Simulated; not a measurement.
Starting geometry of a relaxation of a model of amorphous In9Ga9Zn9O36Cu, as a machine-learned potential (CHGNet) left it. It is a model cell: composition and starting density were chosen by hand, and all elements were melted together.

```yaml
crystal:
  lattice:
    - [9.30715, 0.00000, 0.00000]
    - [0.00000, 9.30715, 0.00000]
    - [0.00000, 0.00000, 9.30715]
  atoms:
    - { symbol: In, position: [0.91751, 0.69855, 0.79425] }
    - { symbol: In, position: [0.85264, 0.50233, 0.12810] }
    - { symbol: In, position: [0.44779, 0.90146, 0.13643] }
    - { symbol: In, position: [0.46511, 0.60437, 0.31508] }
    - { symbol: In, position: [0.80839, 0.43391, 0.49076] }
    - { symbol: In, position: [0.75795, 0.18564, 0.13050] }
    - { symbol: In, position: [0.54168, 0.59316, 0.95969] }
    - { symbol: In, position: [0.05688, 0.99345, 0.94159] }
    - { symbol: In, position: [0.56480, 0.01509, 0.46561] }
    - { symbol: Ga, position: [0.22892, 0.11360, 0.65879] }
    - { symbol: Ga, position: [0.44744, 0.23413, 0.89233] }
    - { symbol: Ga, position: [0.89044, 0.09634, 0.61810] }
    - { symbol: Ga, position: [0.23541, 0.85794, 0.49178] }
    - { symbol: Ga, position: [0.15651, 0.31278, 0.43654] }
    - { symbol: Ga, position: [0.12944, 0.32531, 0.10521] }
    - { symbol: Ga, position: [0.45579, 0.29587, 0.20141] }
    - { symbol: Ga, position: [0.37629, 0.88065, 0.78971] }
    - { symbol: Ga, position: [0.46392, 0.35231, 0.54538] }
    - { symbol: Zn, position: [0.59052, 0.68477, 0.63682] }
    - { symbol: Zn, position: [0.18316, 0.66574, 0.00825] }
    - { symbol: Zn, position: [0.67383, 0.97493, 0.83878] }
    - { symbol: Zn, position: [0.09914, 0.62486, 0.33902] }
    - { symbol: Zn, position: [0.85532, 0.79433, 0.44172] }
    - { symbol: Zn, position: [0.80950, 0.82280, 0.11387] }
    - { symbol: Zn, position: [0.01438, 0.03992, 0.31873] }
    - { symbol: Zn, position: [0.25424, 0.56431, 0.66595] }
    - { symbol: Zn, position: [0.01730, 0.35606, 0.81207] }
    - { symbol: O, position: [0.27600, 0.33205, 0.61317] }
    - { symbol: O, position: [0.82112, 0.33728, 0.28600] }
    - { symbol: O, position: [0.39820, 0.09003, 0.77115] }
    - { symbol: O, position: [0.62432, 0.83754, 0.00159] }
    - { symbol: O, position: [0.09896, 0.52244, 0.15100] }
    - { symbol: O, position: [0.77042, 0.57269, 0.92401] }
    - { symbol: O, position: [0.63692, 0.16234, 0.93777] }
    - { symbol: O, position: [0.53116, 0.82496, 0.33191] }
    - { symbol: O, position: [0.32594, 0.28533, 0.04648] }
    - { symbol: O, position: [0.81059, 0.65841, 0.60058] }
    - { symbol: O, position: [0.13253, 0.21056, 0.26460] }
    - { symbol: O, position: [0.86366, 0.29311, 0.67453] }
    - { symbol: O, position: [0.80689, 0.99996, 0.46018] }
    - { symbol: O, position: [0.61043, 0.22544, 0.53931] }
    - { symbol: O, position: [0.56502, 0.88946, 0.67204] }
    - { symbol: O, position: [0.57813, 0.52111, 0.50311] }
    - { symbol: O, position: [0.90672, 0.01623, 0.13067] }
    - { symbol: O, position: [0.28213, 0.90641, 0.97654] }
    - { symbol: O, position: [0.36328, 0.37968, 0.35700] }
    - { symbol: O, position: [0.94615, 0.31201, 0.01606] }
    - { symbol: O, position: [0.33358, 0.03130, 0.47751] }
    - { symbol: O, position: [0.28942, 0.66342, 0.47324] }
    - { symbol: O, position: [0.57607, 0.45312, 0.15248] }
    - { symbol: O, position: [0.50467, 0.40676, 0.80985] }
    - { symbol: O, position: [0.87958, 0.96315, 0.77248] }
    - { symbol: O, position: [0.06720, 0.13790, 0.52617] }
    - { symbol: O, position: [0.11922, 0.17101, 0.82435] }
    - { symbol: O, position: [0.99830, 0.77919, 0.98939] }
    - { symbol: O, position: [0.06919, 0.83796, 0.37837] }
    - { symbol: O, position: [0.19595, 0.89183, 0.68937] }
    - { symbol: O, position: [0.82696, 0.68083, 0.26499] }
    - { symbol: O, position: [0.10283, 0.55291, 0.81113] }
    - { symbol: O, position: [0.03898, 0.46991, 0.46977] }
    - { symbol: O, position: [0.41318, 0.67663, 0.77924] }
    - { symbol: O, position: [0.54773, 0.11857, 0.22828] }
    - { symbol: O, position: [0.37574, 0.66764, 0.10937] }
    - { symbol: Cu, position: [0.69181, 0.33896, 0.76893] }
```

These are PBE, scalar-relativistic without spin-orbit coupling (plane waves to 420 eV, PAW) values and carry that method's errors. Sampling: the zone centre alone; Fermi-Dirac width 0.02 eV; collinear spin, started from a total moment of 1 μB (at the end a net moment of 1.0 μB). The cell is held.

Bonds are counted up to In-In 3.12 Å, In-Ga 2.90 Å, In-Zn 2.90 Å, In-O 2.82 Å, In-Cu 3.01 Å, Ga-Ga 2.68 Å, Ga-Zn 2.68 Å, Ga-O 2.56 Å, Ga-Cu 2.79 Å, Zn-Zn 2.68 Å, Zn-O 2.60 Å, Zn-Cu 2.79 Å, O-O 1.58 Å, O-Cu 2.38 Å, Cu-Cu 2.90 Å. Two cations that share two anions don't count as bonded, nor two that share one unless they lie closer than In-In 3.04 Å, In-Ga 2.82 Å, In-Zn 2.82 Å, In-Cu 2.93 Å, Ga-Ga 2.61 Å, Ga-Zn 2.61 Å, Ga-Cu 2.72 Å, Zn-Zn 2.61 Å, Zn-Cu 2.72 Å, Cu-Cu 2.82 Å.

Question: What does the relaxation do?

Answer: The energy falls by 5 meV/atom in 11 steps, and the largest force component goes from 0.37 to 0.019 eV/Å. The run converged. Stress components of up to 1.7 GPa stay. Mean coordination at one set of cut-offs (metal atoms count anions alone where O, N, F or Cl are present): In 5.56 to 5.67, Ga 4.56 to 4.56, Zn 4.22 to 4.22, O 3.67 to 3.69, Cu 3.00 to 3.00.

Question: How do the atoms move (Å, apart from the cell's own change and a common shift)?

Answer: 
```tsv
atom	dx	dy	dz
O45	0.20	0.29	0.01
O33	-0.06	-0.24	-0.13
Zn22	-0.25	0.03	-0.01
O30	0.08	0.09	-0.17
Zn24	0.17	-0.05	-0.02
O58	0.16	-0.04	0.00
O31	0.14	-0.08	0.03
Zn20	-0.01	-0.15	0.03
In2	-0.11	-0.09	-0.02
In4	-0.13	0.04	0.02
O60	-0.13	-0.02	-0.02
O55	0.09	-0.05	-0.09
In1	-0.01	-0.13	-0.01
In6	0.05	-0.12	-0.02
In5	-0.10	-0.08	-0.01
O44	0.12	-0.05	-0.01
In8	0.10	-0.04	-0.07
In3	0.12	0.04	-0.01
O41	0.02	0.12	0.04
O29	-0.10	-0.07	-0.02
O49	-0.11	-0.03	0.01
Ga18	-0.03	0.09	0.06
Zn23	-0.09	0.04	0.00
O63	-0.05	0.08	-0.02
O50	0.00	0.09	0.00
Ga17	0.05	0.07	0.01
O54	0.09	0.01	0.01
In9	-0.03	0.08	0.03
Zn21	0.07	-0.04	0.04
O40	-0.08	0.03	0.01
O28	-0.06	0.05	-0.01
O43	-0.04	0.07	0.01
O32	-0.06	-0.05	0.02
Zn19	0.01	0.07	-0.03
Ga11	-0.06	-0.04	0.01
O56	-0.03	0.04	0.05
Cu64	0.00	0.01	0.07
O51	-0.04	-0.04	-0.04
Ga14	-0.04	0.05	-0.01
Zn27	0.03	-0.05	0.02
O47	0.01	-0.06	0.00
Zn25	0.06	0.01	0.02
O59	0.02	-0.06	0.03
O39	-0.01	-0.01	0.06
O36	0.01	0.06	0.02
O38	0.05	-0.02	0.02
O35	-0.04	0.01	0.05
Ga10	0.01	0.03	-0.05
O34	0.01	0.03	-0.05
O42	0.03	0.04	0.03
In7	-0.05	-0.01	-0.01
O57	0.03	0.02	0.04
Ga16	0.04	0.03	0.02
Zn26	0.00	0.03	0.04
O52	0.04	-0.01	0.03
O61	0.01	0.04	0.01
Ga13	-0.02	-0.02	0.03
O48	-0.03	0.00	-0.02
Ga15	0.00	-0.03	0.01
O53	-0.03	0.00	0.01
Ga12	-0.01	-0.02	0.03
O46	0.00	0.02	0.00
O62	0.01	-0.01	-0.02
O37	-0.01	0.00	-0.02
```
